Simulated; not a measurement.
The reference is CsPbCl3 in the cubic perovskite structure (space group Pm-3m, No. 221; a = 5.619 Å).

One thing is altered: a hydrostatic pressure of 9 GPa.

Levels (PAW): PBEsol (420 eV, spin-orbit coupling left out); r2SCAN (500 eV, no spin-orbit coupling).

The geometry is relaxed with PBEsol.

| Property | Value |
|---|---|
| PBEsol lowest conduction level above the VBM at special points | R 0.56 eV; M 1.46 eV; Γ 1.84 eV; X 2.27 eV |
| PBEsol pressure | 8.99 GPa |
| PBEsol gap character | direct at R |

With r2SCAN at the same geometry, the lowest conduction level above the VBM at special points changes from R 0.56 eV; M 1.46 eV; Γ 1.84 eV; X 2.27 eV to R 0.96 eV; M 1.85 eV; Γ 2.38 eV; X 2.66 eV; the pressure rises by 1.80 GPa (8.99 GPa → 10.79 GPa); the gap character is still direct at R.

Single points use the geometry relaxed with PBEsol. Their cutoffs differ, which shifts pressures a little. With Pb present, leaving out spin-orbit coupling can change the band edges. Load acts through the strain it causes; cell and atoms are relaxed under it. Stability against distortions was not tested. Competing high-pressure phases were not computed. Many cubic perovskites are stable only at high temperature; tilts and polar distortions were not tested. This is not the structure that CsPbCl3 has at room temperature and ambient pressure.
